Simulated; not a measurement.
A structure of TaS2-1T on TaS2-1T (facing atoms over hollows or bridges) off equilibrium:

```
CELL_PARAMETERS angstrom
      3.34533     0.00000     0.00000
     -1.67267     2.89714     0.00000
      0.00000     0.00000    26.73400
ATOMIC_POSITIONS crystal
  S  0.66667 0.33333 0.33665
  Ta 0.00000 0.00000 0.38934
  S  0.33333 0.66667 0.44203
  S  0.00000 0.00000 0.55799
  Ta 0.33333 0.66667 0.61068
  S  0.66667 0.33333 0.66337
```

All values below come from PBE+D3(BJ) (plane waves to 420 eV, PAW). Spin–orbit coupling is left out; the runs are not spin-polarised. Its k-point mesh 15×15×1, Fermi–Dirac width 0.05 eV. A dipole correction is on.

What forces act on the atoms (eV/Å, in the order given)?


```tsv
atom	Fx	Fy	Fz
S1	0.000	0.000	-2.337
Ta2	0.000	0.000	0.114
S3	0.000	0.000	2.320
S4	0.000	0.000	-2.320
Ta5	0.000	0.000	-0.114
S6	0.000	0.000	2.337
```
